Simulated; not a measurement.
Input:

```xyz
3
Lattice="0.0000 2.5219 2.5219 2.5219 0.0000 2.5219 2.5219 2.5219 0.0000" Properties=species:S:1:pos:R:3 pbc="T T T"
Hf     0.0000     0.0000     0.0000
O      1.2610     1.2610     1.2610
O      3.7829     3.7829     3.7829
```

A single point on ZrO2 with a change (Zr → Hf), its geometry relaxed with PBEsol.

All numbers come from PBEsol, noncollinear with spin-orbit coupling. Γ-centred 11×11×11 mesh, Fermi–Dirac width 0.05 eV.

Task: What width does the calculation give for the highest filled band alone (not the whole O 2p manifold)?

Result: 1.75 eV.

Task: What is the computed band gap?

Result: 3.69 eV.

Single points use the geometry relaxed with PBEsol. Stability against distortions was not tested. The cell was made from ZrO2 by this change: Zr → Hf. This is not the structure that HfO2 has at room temperature and ambient pressure.
